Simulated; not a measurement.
Starting geometry of a relaxation of a model of amorphous carbon (C₇₂), as a machine-learned potential (CHGNet) left it. It is a model cell: composition and starting density were chosen by hand, and all elements were melted together.

```
CELL_PARAMETERS angstrom
      8.44676     0.00000     0.00000
      0.00000     8.44676     0.00000
      0.00000     0.00000     8.44676
ATOMIC_POSITIONS crystal
  C  0.75099 0.42480 0.84304
  C  0.57021 0.92014 0.02998
  C  0.14897 0.23709 0.54787
  C  0.38733 0.90975 0.49523
  C  0.88754 0.85492 0.05737
  C  0.47302 0.33639 0.77452
  C  0.13327 0.31203 0.22506
  C  0.89256 0.64990 0.26010
  C  0.02213 0.32499 0.49549
  C  0.55173 0.60116 0.70757
  C  0.38169 0.09138 0.89510
  C  0.23190 0.11469 0.82454
  C  0.41991 0.16074 0.41097
  C  0.40917 0.62036 0.62655
  C  0.70545 0.44577 0.28638
  C  0.41331 0.96211 0.00991
  C  0.99775 0.37124 0.33877
  C  0.88610 0.26528 0.06142
  C  0.20194 0.02079 0.16527
  C  0.27265 0.43895 0.21909
  C  0.21017 0.23696 0.70718
  C  0.65046 0.00279 0.34918
  C  0.95811 0.59261 0.98614
  C  0.81349 0.33544 0.69990
  C  0.93346 0.99894 0.12842
  C  0.33099 0.71173 0.14069
  C  0.08284 0.50225 0.04099
  C  0.24018 0.98631 0.49810
  C  0.70311 0.85349 0.29175
  C  0.65610 0.28933 0.32028
  C  0.78258 0.17235 0.70846
  C  0.60391 0.81234 0.15781
  C  0.89912 0.05798 0.66607
  C  0.42481 0.42859 0.28166
  C  0.76923 0.28558 0.95357
  C  0.68264 0.15018 0.86015
  C  0.68116 0.97245 0.90043
  C  0.93027 0.40368 0.61623
  C  0.97568 0.56387 0.61877
  C  0.49149 0.28726 0.34674
  C  0.18836 0.14621 0.26876
  C  0.85501 0.80403 0.51955
  C  0.24283 0.14590 0.43271
  C  0.50885 0.18711 0.84088
  C  0.10813 0.89707 0.53208
  C  0.86579 0.48543 0.29625
  C  0.18286 0.74605 0.55639
  C  0.58961 0.45548 0.77603
  C  0.49476 0.68089 0.17815
  C  0.09715 0.02666 0.88865
  C  0.80083 0.72050 0.80091
  C  0.85149 0.13077 0.17484
  C  0.13703 0.59718 0.60185
  C  0.28413 0.51173 0.64235
  C  0.35232 0.75726 0.54991
  C  0.87604 0.69439 0.64289
  C  0.72249 0.14064 0.28380
  C  0.08328 0.02014 0.05093
  C  0.31662 0.36596 0.71508
  C  0.30754 0.88947 0.11716
  C  0.22676 0.56715 0.12969
  C  0.81708 0.76284 0.36212
  C  0.54926 0.53596 0.24905
  C  0.50047 0.01704 0.42542
  C  0.94102 0.93988 0.55699
  C  0.95653 0.99175 0.81012
  C  0.91845 0.70530 0.10949
  C  0.84174 0.88104 0.89100
  C  0.83509 0.57420 0.88664
  C  0.63245 0.74174 0.75204
  C  0.59131 0.89115 0.77729
  C  0.04248 0.34767 0.07979
```

Level of theory: PBE, scalar-relativistic without spin-orbit coupling (plane waves to 420 eV, PAW). Sampling: one k-point at (1/4, 1/4, 1/4); Fermi-Dirac width 0.05 eV; no spin polarisation. The cell is held.

Neighbours within C-C 1.74 Å count as bonded.

What does the relaxation do?

The energy falls by 27 meV/atom in 17 steps, and the largest force component goes from 2.82 to 0.027 eV/Å. The run converged. Stress components of up to 11.3 GPa stay. Mean coordination at one set of cut-offs (metal atoms count anions alone where O, N, F or Cl are present): C 3.08 to 3.11. A later run seeded with moments kept them and lay lower, so this end isn't the lowest state found.

How do the atoms move (Å, apart from the cell's own change and a common shift)?


```
atom     dx     dy     dz
----  -----  -----  -----
C5     0.33   0.13  -0.06
C58   -0.14  -0.22  -0.10
C25   -0.16   0.16  -0.05
C19   -0.12  -0.15  -0.03
C67    0.17   0.05  -0.04
C40    0.01   0.06   0.16
C44   -0.03   0.07   0.14
C6    -0.05   0.05   0.14
C4     0.04   0.01   0.15
C52   -0.05   0.13   0.04
C64    0.04   0.01   0.13
C57    0.00   0.06   0.12
C50   -0.02   0.00  -0.13
C31   -0.12   0.00  -0.06
C60   -0.03  -0.11  -0.04
C38   -0.06  -0.02  -0.10
C41    0.01  -0.09  -0.07
C24   -0.07  -0.02  -0.09
C30   -0.02   0.04   0.11
C71   -0.06   0.05  -0.08
C8     0.04   0.01  -0.10
C3    -0.06  -0.09  -0.01
C23    0.10   0.02  -0.04
C48   -0.05   0.06   0.07
C65    0.05   0.02  -0.09
C33   -0.05   0.02  -0.09
C66    0.00   0.01  -0.10
C34    0.00   0.01   0.10
C13    0.01   0.02   0.10
C62    0.05   0.01  -0.09
C32    0.06  -0.04  -0.05
C18    0.01   0.09   0.02
C27    0.08  -0.03  -0.03
C20    0.00  -0.06   0.07
C11   -0.01   0.01   0.08
C22    0.01   0.03   0.08
C42    0.02  -0.07  -0.04
C36   -0.03   0.02   0.07
C68    0.01   0.07  -0.02
C43    0.04  -0.05  -0.02
C1     0.02   0.01  -0.07
C9    -0.02  -0.05  -0.04
C69    0.06   0.00  -0.03
C39   -0.02  -0.06   0.01
C51    0.00   0.06   0.02
C46    0.02  -0.02  -0.06
C10   -0.04   0.04   0.03
C59   -0.03   0.01   0.06
C61    0.03  -0.05   0.02
C49    0.05   0.00   0.01
C35    0.03   0.03  -0.04
C26    0.01  -0.05  -0.02
C15    0.00   0.04   0.04
C29    0.04   0.01  -0.03
C7     0.01  -0.05  -0.01
C16    0.01  -0.04   0.03
C53   -0.03  -0.04   0.00
C70   -0.02   0.04   0.01
C17    0.01  -0.04  -0.02
C2     0.03  -0.03   0.02
C55   -0.04  -0.02   0.02
C63    0.00   0.00   0.04
C56   -0.04   0.01  -0.02
C54   -0.04  -0.01   0.02
C47   -0.02  -0.02  -0.03
C45    0.01  -0.02  -0.03
C14   -0.03  -0.02   0.01
C21    0.03  -0.02   0.00
C28    0.02   0.00   0.02
C37    0.00   0.03   0.00
C72    0.01   0.01  -0.01
C12    0.00  -0.01   0.00
```
